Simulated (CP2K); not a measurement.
Band structure of TaS2 (P-3m1, 3 atoms in the cell).

```xyz
3
Lattice="3.3544 0.0000 0.0000 -1.6772 2.9050 0.0000 0.0000 0.0000 6.1162" Properties=species:S:1:pos:R:3 pbc="T T T"
Ta     0.0000     0.0000     0.0000
S      1.6772     0.9683     4.6133
S      0.0000     1.9367     1.5029
```

Method of the run: PBE, GPW, DZVP-MOLOPT-SR-GTH basis, GTH-PBE potentials (GTH_POTENTIALS) in CP2K.

Settings: CUTOFF = 500 Ry; REL_CUTOFF = 50 Ry; SMEAR/METHOD = FERMI_DIRAC; ELECTRONIC_TEMPERATURE = 1578.21 K; KPOINTS/SCHEME = MONKHORST-PACK 9 9 5; XC_FUNCTIONAL = PBE; Ta/BASIS_SET = DZVP-MOLOPT-SR-GTH; Ta/POTENTIAL = GTH-PBE-q13; S/BASIS_SET = DZVP-MOLOPT-SR-GTH; S/POTENTIAL = GTH-PBE-q6; METHOD = GPW; EPS_DEFAULT = 1e-10; EXTRAPOLATION = USE_GUESS; NGRIDS = 5.

The starting cell comes from a database of computed structures (which also holds hypothetical and non-ambient phases and stackings), without a prior relaxation at this level. Its lattice was rescaled by a random factor within 2.5 % of one. Spin-orbit coupling is off. Spin polarisation is off; with an odd number of electrons in the cell that forces a metal, and a magnetic state may lie lower. Values carry the incompleteness of an atom-centred basis.

Levels in eV from the Fermi level, bands 9 to 14:
| point | 9 | 10 | 11 | 12 | 13 | 14 |
|---|---|---|---|---|---|---|
| Γ | -4.05 | -1.61 | -0.79 | -0.79 | 0.11 | 0.11 |
| M | -4.42 | -3.97 | -3.31 | -2.15 | -0.86 | 2.51 |
| K | -5.39 | -3.74 | -3.74 | -3.25 | 1.34 | 2.01 |
| A | -4.03 | -3.46 | -0.88 | -0.88 | 0.09 | 0.09 |
| L | -4.36 | -4.05 | -2.37 | -1.96 | -1.23 | 2.50 |
| H | -5.43 | -3.68 | -3.55 | -3.55 | 1.39 | 1.49 |

Bands cross the Fermi level along this path, so the cell is metallic at this level. This is the undistorted 1T structure: the three-atom cell can't hold the charge-density-wave distortion that 1T-TaS2 takes on cooling, whose low-temperature phase is insulating.

Higher empty bands are left out: an atom-centred basis made for the valence describes them poorly.
